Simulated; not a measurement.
A junction of CdSe and CdTe (zinc blende or diamond type) with the (001) plane, the lattice of CdSe, an extra in-plane strain of +1 %, plain interfaces has a valence offset of +0.68 eV and a conduction offset of +0.67 eV (CdTe less CdSe; cell of 6/6 layers).

Plane-wave PAW runs of the program at 420 eV without spin–orbit coupling: superlattices relaxed at PBE give the line-up of the potential, and HSE06 the edges of the strained bulks, on coarser meshes and at the points of PBE's edges. Conduction edges are the lowest valleys, and lattices are PBE's, which mostly lie over measured ones. Materials are held in the type named, stable or not, and perovskites are cubic and untilted by symmetry.

The pair is picked from cases where an offset moves by 0.05 eV or more; larger jumps than 0.2 eV per 1 % of strain, or 0.6 eV, are left out as doubtful line-ups.

Task: How do they change on going to an extra in-plane strain of 0 %, all else kept?

Result: The valence offset moves by +0.10 eV to +0.78 eV, and the conduction offset stays within 0.05 eV, at +0.68 eV.
